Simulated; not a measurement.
The starting structures come from a database of crystals and need not be the phases stable at ambient conditions.

Inside the gap of an insulator the Bloch states are evanescent, with a wavenumber k + iκ along the transport direction.

Consider the following.

```xyz
16
Lattice="5.0254 0.0000 0.0000 0.0000 5.2392 0.0000 0.0000 0.0000 6.2525" Properties=species:S:1:pos:R:3 pbc="T T T"
Zn     0.0272     0.4376     5.4745
Zn     2.5400     4.8016     0.7779
Zn     2.5400     2.1820     2.3483
Zn     0.0272     3.0572     3.9042
Si     2.5432     2.2389     5.4704
Si     0.0305     3.0003     0.7821
Si     0.0305     0.3807     2.3442
Si     2.5432     4.8585     3.9083
N      4.2800     2.3277     5.6366
N      1.7672     2.9115     0.6159
N      1.7672     0.2919     2.5104
N      4.2800     4.9473     3.7421
N      4.5775     2.0536     2.1748
N      2.0648     3.1856     4.0777
N      2.0648     0.5660     5.3010
N      4.5775     4.6732     0.9514
```

The cell is taken as given.

Transport runs along the normal of the first two printed cell vectors.

The gap is the functional's own. No spin-orbit coupling. Mid-gap values are those at the computed energy nearest the middle.

Problem. Compute, with r2SCAN run with an electronic-structure code, the band gap and the smallest decay constant κ at mid-gap.

Solution. Gap 3.86 eV on a 6×6×6 mesh; κ = 0.299 1/Å, at the zone centre.
